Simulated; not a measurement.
## Energy of GeS (space group No. 194) less that of GeS (space group No. 62), by level of theory

No measured value is used here. The No. 194 phase is a hypothetical layered cell, generated from the β-GaS structure type and relaxed. It does not keep that type's metal–metal bonds: at each level it relaxes to separate buckled GeS bilayers without Ge–Ge bonds.

| level (code) | value (meV/atom) |
|---|---|
| PBE | 51 |
| PBEsol | 111 |
| PBE-D3(BJ) | … |

**Question.** Complete the blanks.

**Answer.** 
- PBE-D3(BJ), value (meV/atom): 127

PBE-D3(BJ): a distance lies near a switch of the dispersion term, which can move the cell. Each level is taken at its own relaxed cell. The program's density-functional and Hartree–Fock values are scalar-relativistic unless marked +SOC, with PAW data made under PBE.
